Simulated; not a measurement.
# Response to strain in KNbO3

Consider KNbO3 in the cubic perovskite structure (space group Pm-3m, No. 221; a = 3.986 Å). Axes: x, y, z lie along the cube axes.

Strains are applied to the cell and any free atomic positions relax.

The values are results of PBEsol (PAW, no spin-orbit coupling), not measurements.

Notes on the quantities. energy relative to the base: free energy F.

```csv
change,energy relative to the base,band gap,volume per atom
base,0 meV/atom,1.53 eV,12.67 Å³
isotropic strain +1.32 %,+11 meV/atom,[?],13.18 Å³
uniaxial strain ε_xx = −3.62 %,[?],[?],12.21 Å³
uniaxial strain ε_zz = −0.45 %,[?],1.53 eV,12.61 Å³
```

Question: Fill in the withheld entries from the trend.

Answer: 
- isotropic strain +1.32 %, band gap: 1.45 eV
- uniaxial strain ε_xx = −3.62 %, energy relative to the base: +25 meV/atom
- uniaxial strain ε_xx = −3.62 %, band gap: 1.55 eV
- uniaxial strain ε_zz = −0.45 %, energy relative to the base: +0.4 meV/atom

No phonon test of stability was made. Many cubic perovskites are stable only at high temperature; tilts and polar distortions were not tested. This is not the structure that KNbO3 has at room temperature and ambient pressure.
